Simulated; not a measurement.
# (Si,Ge): GeSi

A 32-atom cell of (Si,Ge) started in the diamond structure, site fractions Si 0.500, Ge 0.500, short-range order -0.12 in the first shell of the mixed sites (0 is random, a negative value favours unlike neighbours), space group P1 at the end.

The mixing enthalpy is taken against the end members in the diamond type, relaxed in the same cell and mesh.

All values below come from PBE (plane waves to 420 eV, PAW). Scalar-relativistic, without spin–orbit coupling; PBE gaps are too small against experiment. Its k-point mesh 3×3×3, Fermi–Dirac width 0.01 eV.

* **volume per atom**: 21.97 Å³
* **Ge–Si bonds**: 2.425 Å on average, from 2.410 to 2.439 (36)
* **Ge–Ge bonds**: 2.473 Å on average, from 2.464 to 2.481 (14)
* **Si–Si bonds**: 2.381 Å on average, from 2.373 to 2.389 (14)
* **mixing enthalpy per site of the mixed sublattice**: 18 meV
* **departure of the mean lattice parameter from Vegard's line**: -0.2 %
* **PBE gap over the mesh and listed points off it**: 0.47 eV

```yaml
crystal:
  lattice:
    - [-5.60187, 5.60138, 5.60168]
    - [5.60174, -5.60085, 5.60101]
    - [5.60186, 5.60084, -5.60114]
  atoms:
    - { symbol: Ge, position: [0.99954, 0.24903, 0.75291] }
    - { symbol: Ge, position: [0.00174, 0.50212, 0.49806] }
    - { symbol: Ge, position: [0.99935, 0.75124, 0.25514] }
    - { symbol: Si, position: [0.24587, 0.99677, 0.74509] }
    - { symbol: Ge, position: [0.00343, 0.00285, 0.99915] }
    - { symbol: Si, position: [0.25410, 0.24829, 0.50055] }
    - { symbol: Ge, position: [0.25110, 0.50072, 0.25085] }
    - { symbol: Ge, position: [0.49741, 0.74605, 0.74528] }
    - { symbol: Ge, position: [0.24888, 0.74495, 0.99388] }
    - { symbol: Ge, position: [0.50068, 0.00088, 0.50691] }
    - { symbol: Ge, position: [0.49740, 0.25048, 0.25000] }
    - { symbol: Si, position: [0.74464, 0.49569, 0.74986] }
    - { symbol: Ge, position: [0.50043, 0.50363, 0.99911] }
    - { symbol: Si, position: [0.75023, 0.75556, 0.50136] }
    - { symbol: Si, position: [0.75231, 0.99762, 0.25113] }
    - { symbol: Si, position: [0.75288, 0.25430, 0.00083] }
    - { symbol: Si, position: [0.25001, 0.49812, 0.99916] }
    - { symbol: Si, position: [0.24981, 0.75243, 0.74602] }
    - { symbol: Si, position: [0.25003, 0.00235, 0.50360] }
    - { symbol: Ge, position: [0.49846, 0.24682, 0.99472] }
    - { symbol: Si, position: [0.25016, 0.25001, 0.25388] }
    - { symbol: Si, position: [0.49846, 0.49583, 0.74572] }
    - { symbol: Si, position: [0.50358, 0.75092, 0.50050] }
    - { symbol: Ge, position: [0.75015, 0.00331, 0.00220] }
    - { symbol: Ge, position: [0.50366, 0.99906, 0.25197] }
    - { symbol: Si, position: [0.75056, 0.25351, 0.75485] }
    - { symbol: Ge, position: [0.74987, 0.50567, 0.50455] }
    - { symbol: Ge, position: [0.99507, 0.74548, 0.99711] }
    - { symbol: Si, position: [0.74941, 0.75305, 0.25405] }
    - { symbol: Si, position: [0.00025, 0.99736, 0.74635] }
    - { symbol: Ge, position: [0.00281, 0.24736, 0.49836] }
    - { symbol: Si, position: [0.99773, 0.49856, 0.24685] }
```
